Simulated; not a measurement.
Consider MgTe in the wurtzite structure (space group P6_3mc, No. 186; a = 4.608 Å, c = 7.501 Å). Axes: x lies along a and z along c of the hexagonal cell.

Calculations: Kohn–Sham DFT with the PBE functional, run with PAW and 420 eV plane waves, no spin-orbit coupling.

Strains are applied to the cell and any free atomic positions relax; under stress the whole cell relaxes.

One change was made to it. Results:

| quantity | base | after |
|---|---|---|
| energy relative to the base (free energy F) | 0 meV/atom | +43 meV/atom |
| shortest interatomic distance | 2.818 Å | 2.786 Å |

### Question
Name the change that was made.
A. uniaxial strain ε_zz = −0.20 %
B. tensor shear ε_xz = +1.68 %
C. uniaxial stress, 3 GPa compression along z

### Answer
C, uniaxial stress, 3 GPa compression along z. For comparison, the energy relative to the base in the other runs: tensor shear ε_xz = +1.68 % gives +1.3 meV/atom; uniaxial strain ε_zz = −0.20 % gives 0.0 meV/atom.

Beyond what the load breaks, stability against distortions was not tested.
